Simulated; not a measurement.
Starting geometry of a relaxation of a model of amorphous Si$_{24}$O$_{51}$Sc$_{2}$, as a machine-learned potential (CHGNet) left it. It is a model cell: composition and starting density were chosen by hand, and all elements were melted together.

```
CELL_PARAMETERS angstrom
     10.48348     0.00000     0.00000
      0.00000    10.48348     0.00000
      0.00000     0.00000    10.48348
ATOMIC_POSITIONS crystal
  Si 0.62648 0.10092 0.22332
  Si 0.29724 0.07662 0.01670
  Si 0.40151 0.34121 0.01671
  Si 0.03074 0.04111 0.44104
  Si 0.71795 0.65459 0.37557
  Si 0.76542 0.12473 0.49347
  Si 0.74972 0.42027 0.56206
  Si 0.07016 0.49369 0.14196
  Si 0.44695 0.83159 0.00256
  Si 0.16676 0.95532 0.24160
  Si 0.82921 0.67658 0.11973
  Si 0.18408 0.48467 0.87618
  Si 0.63721 0.18436 0.92471
  Si 0.28234 0.93908 0.48746
  Si 0.43251 0.32515 0.29102
  Si 0.22725 0.03703 0.72613
  Si 0.63789 0.95172 0.71178
  Si 0.48184 0.73800 0.54449
  Si 0.23418 0.71777 0.13033
  Si 0.14176 0.31489 0.36792
  Si 0.46268 0.44615 0.56350
  Si 0.21494 0.77580 0.85562
  Si 0.20301 0.31981 0.63977
  Si 0.68813 0.73302 0.87471
  O  0.53901 0.84299 0.64822
  O  0.81934 0.76795 0.40362
  O  0.51485 0.19296 0.28204
  O  0.06321 0.38335 0.25192
  O  0.12543 0.94373 0.51689
  O  0.75332 0.51507 0.43838
  O  0.86637 0.82455 0.13058
  O  0.41850 0.98116 0.04231
  O  0.27706 0.08411 0.86432
  O  0.18531 0.62848 0.81099
  O  0.36880 0.80018 0.86953
  O  0.47145 0.41928 0.40851
  O  0.74623 0.28250 0.87767
  O  0.71197 0.63581 0.21749
  O  0.74035 0.85101 0.78143
  O  0.66371 0.14318 0.07617
  O  0.27849 0.00489 0.34307
  O  0.60286 0.40789 0.61957
  O  0.17775 0.02318 0.10339
  O  0.01807 0.97877 0.29536
  O  0.16027 0.16858 0.66517
  O  0.78762 0.27240 0.52641
  O  0.66984 0.04350 0.58622
  O  0.32550 0.44937 0.93412
  O  0.35735 0.34959 0.62979
  O  0.14238 0.39184 0.76130
  O  0.89592 0.03914 0.51253
  O  0.62389 0.94835 0.23622
  O  0.17871 0.80194 0.24671
  O  0.07946 0.45399 0.99018
  O  0.74662 0.12020 0.33553
  O  0.63201 0.60792 0.80585
  O  0.20294 0.57176 0.16807
  O  0.15939 0.77210 0.00267
  O  0.16049 0.89481 0.76626
  O  0.43285 0.59674 0.59546
  O  0.58018 0.70476 0.42958
  O  0.94482 0.58000 0.15702
  O  0.06926 0.18332 0.40260
  O  0.45126 0.39965 0.15365
  O  0.60909 0.05989 0.82639
  O  0.33687 0.01290 0.61491
  O  0.28464 0.28744 0.31808
  O  0.79877 0.65225 0.96402
  O  0.59523 0.80167 0.97999
  O  0.50780 0.27507 0.92614
  O  0.38741 0.73765 0.11288
  O  0.14356 0.38340 0.50853
  O  0.84086 0.46785 0.67652
  O  0.30936 0.22326 0.06202
  O  0.35234 0.80238 0.48233
  Sc 0.76088 0.46833 0.84153
  Sc 0.81042 0.91104 0.28336
```

The numbers are results of PBE, scalar-relativistic without spin-orbit coupling (plane waves to 420 eV, PAW), not measurements. Sampling: the zone centre alone; Fermi-Dirac width 0.02 eV; no spin polarisation. The cell may change its volume and shape.

Neighbours within Si-Si 2.60 Å, Si-O 1.90 Å, Si-Sc 2.93 Å, O-O 1.58 Å, O-Sc 2.60 Å, Sc-Sc 3.41 Å count as bonded. Two cations that share two anions don't count as bonded, nor two that share one unless they lie closer than Si-Si 2.38 Å, Si-Sc 2.85 Å, Sc-Sc 3.32 Å.

Task: What does the relaxation do?

Result: The energy falls by 19 meV/atom in 12 steps, and the largest force component goes from 0.46 to 0.019 eV/Å. The run converged. The volume changes by +0.9 %, to 1162.6 Å³ (the energy change holds a step of up to some meV/atom where a fresh plane-wave basis is taken at the new cell). Stress components of up to 0.1 GPa stay. Mean coordination at one set of cut-offs (metal atoms count anions alone where O, N, F or Cl are present): Si 4.00 to 4.00, O 2.06 to 2.06, Sc 4.50 to 4.50.

Task: Which 12 atoms move most, and how (Å, apart from the cell's own change and a common shift)?

Result: 
```tsv
atom	dx	dy	dz
O33	0.39	0.06	-0.10
O50	0.05	0.29	-0.12
O59	0.07	0.29	0.12
O40	-0.30	-0.05	0.01
O52	0.20	-0.04	0.21
O28	0.08	-0.23	-0.16
O34	0.06	0.25	-0.12
O69	-0.17	-0.21	0.10
O63	0.15	-0.02	0.22
O45	0.08	0.23	0.11
O71	-0.11	-0.20	0.12
O42	-0.06	-0.25	-0.04
```
